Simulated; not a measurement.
## O on the N site in metastable zinc-blende InN

Method: PBE, PAW (plane waves to 420 eV). Cell and caveats: 64-site cell; 2×2×2 shifted k-points; start: the N site; no spin–orbit coupling; finite-size errors of tenths of an eV.

Neighbours after relaxation, in Å: of the O atom: In 2.26, In 2.26, In 2.26, In 2.26.

| charge | moment (μB) | largest move off a lattice site (Å) |
|---|---|---|
| 0† | quenched | 0.07 |

† Not settled in this cell, so no level is given: charge 0: a level filled in part. Oxygen is a shallow donor in InN, whose gap PBE wrongly closes: the extra electron spreads over the host's conduction band, so the quenched moment says nothing about an isolated donor.

Starting moments that weren't kept: charge 0 began with 1 μB and ended with 0.0.
